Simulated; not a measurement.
The reference is Ag3SI in the anti-perovskite structure (space group Pm-3m, No. 221; a = 4.869 Å).

Now apply this change: cell and atoms relaxed at a pressure of 7.5 GPa.

Levels (PAW): PBEsol (420 eV, no spin-orbit coupling); HSE06 (420 eV, spin-orbit coupling left out).

The geometry is relaxed with PBEsol.

| Item | Result |
|---|---|
| PBEsol lowest conduction level above the VBM at special points | M 0.70 eV; Γ 1.02 eV; X 2.48 eV |

### Question
How does going to HSE06 change the lowest conduction level above the VBM at special points?

### Answer
The lowest conduction level above the VBM at special points goes from M 0.70 eV; Γ 1.02 eV; X 2.48 eV to M 1.90 eV; Γ 2.13 eV; X 3.84 eV.

Single points use the geometry relaxed with PBEsol. HSE06 gaps are upper bounds (no full band path). The levels and masses belong to the bands next to the band gap. Load acts through the strain it causes; cell and atoms are relaxed under it. Stability against distortions was not tested. No other phases were tried under pressure.
